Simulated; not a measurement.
Here is the system:

```
CELL_PARAMETERS angstrom
      0.00000     2.76624     2.76624
      2.76624     0.00000     2.76624
      2.76624     2.76624     0.00000
ATOMIC_POSITIONS crystal
  Ge 0.50000 0.50000 0.50000
  Ge 0.75000 0.75000 0.75000
```

No spin polarisation.

Level of theory: PBE-D3(BJ), spin-orbit coupling left out. Settings: 10×10×10 k-points, 0.05 eV Fermi–Dirac smearing.

**Question.** Predict the pressure, band gap, electron mass and gap character.

**Answer.** The pressure is 7.1 GPa and the band gap comes out as 0.39 eV. The electron mass (principal values) is 0.080, 0.080, 1.7 mₑ. The gap character is indirect, Γ → L.

Effective masses come from finite differences of ±0.01 Å⁻¹. Relaxations keep the symmetry of their start, so a distortion to a lower symmetry or another phase is not found.
